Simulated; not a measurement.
A calculation on PbS (Cmcm, No. 63, 4 atoms in the cell; start mp-1018115; high-pressure phase) returned cohesive energy 4.34 eV/atom, band gap 0.87 eV.

Q: Which level of theory produced these numbers?
A) LDA
B) PBEsol
C) r²SCAN
D) HSE06

A: A, LDA

The others give: r²SCAN 3.53 eV/atom, 1.38 eV; HSE06 3.37 eV/atom, 1.66 eV; PBEsol 3.88 eV/atom, 0.97 eV.

Unless a cell is named, each level is at its own relaxed cell (HSE06 26.94, LDA 24.26, PBEsol 25.15, r²SCAN 26.70 Å³/atom).

Spin–orbit coupling is included only where a level's name says +SOC; with heavier elements it mostly lowers gaps and can invert bands. Density-functional gaps are differences of (generalised) Kohn–Sham levels.

Caveats: the relaxation could not lower the start's symmetry, so the cell can be a saddle point above a distorted one (r²SCAN, HSE06, PBEsol, LDA). The program's density-functional and Hartree–Fock values are scalar-relativistic unless marked +SOC, with PAW data made under PBE.

A start named mp-… is a Materials Project structure, which need not be a measured phase.
